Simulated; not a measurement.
## Fault energy along a straight shift: bcc Ta, (100) plane

A periodic column of 8 atoms of bcc Ta, 13.3 Å high, is shifted on one (100) plane along ⟨100⟩ by a part s of the full lattice translation (3.32 Å), which needn't be a system on which this crystal slips. Atoms relax along the normal alone. The height of the cell is held, which stores elastic energy in the column and can raise γ by a tenth or more near the midpoint. γ counts from the perfect crystal, is rounded to 10 mJ/m² and is symmetric about s = 0.5. Two Fourier terms, γ = A·sin²(πs) + B·sin²(2πs), make γ/x = (A + 4B) - 4B·x a line in x = sin²(πs), since sin²(2πs) = 4x(1 - x). The numbers are results of PBE (plane waves to 420 eV, PAW), not measurements. All rows share a 13×13×4 k mesh and Fermi-Dirac smearing of 0.1 eV (energies taken to zero smearing), without spin polarisation or spin-orbit coupling. Tilting the cell moves the k points along the normal.

```csv
s,x,γ/x (J/m²),γ (mJ/m²)
0.10,0.095,2.95,280
0.16,0.232,2.89,670
0.22,0.406,2.81,1140
0.28,0.594,2.69,1600
0.34,0.768,2.59,1990
0.50,1.000,?,?
```

**Question.** Using a straight line, estimate the missing γ/x at x = 1.000 from the other rows, showing the fit.

**Answer.** With u = x - 0.42, the rows have u = -0.32500, -0.18800, -0.01400, 0.17400, 0.34800. Means: u -0.0010000, γ/x 2.786. About the means, the sum of products is -0.15810 and the sum of squares of u is 0.29254; the slope is their ratio. Least squares gives γ/x = 2.785 - 0.540·u. Residuals (row less fit): -0.010, 0.003, 0.017, -0.001, -0.007; standard error 0.013 (degrees of freedom: 3). The slope is -4B, so B = 0.14 J/m². At the withheld row, u = 0.58000, so γ/x = 2.785 - 0.540 × 0.58000 = 2.472 J/m². The calculation gives 2.46 J/m², 0.012 J/m² below the prediction (2.4 % of the range of γ/x in the table). The row lies outside the fitted rows, so this is an extrapolation.

A run at s = 0.41 isn't shown. The withheld row is the midpoint of the path, where γ/x = γ = A; a path off this straight line can cost less. Only series are tabulated that rise all the way to the midpoint and whose fitted rows scatter about the line by under 15 % of the table's range (standard error). Where residuals curve, a third Fourier term may be missing.

Each row is one calculation, so residuals can be the form's limits or numerical noise.
